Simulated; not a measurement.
The reference is CdF2 in the fluorite structure (space group Fm-3m, No. 225; a = 5.481 Å). Axes: x, y, z lie along the cube axes.

Calculations: PBE (plane waves to 420 eV, PAW, no spin-orbit coupling).

Base values:

```
Property                        Result
-----------------------------  -------
Shortest interatomic distance  2.374 Å
```

Modification: tensor shear ε_xy = +1.71 % (engineering shear γ = 0.0342); the atoms relax in the strained cell.

Question: What happens to the energy relative to the base?

Answer: The energy increases by 0.8 meV/atom.

Question: How does this affect the shortest interatomic distance?

Answer: The shortest interatomic distance falls by 0.023 Å, from 2.374 Å to 2.351 Å.

No phonon test of stability was made.

The program is a code for electronic structure.
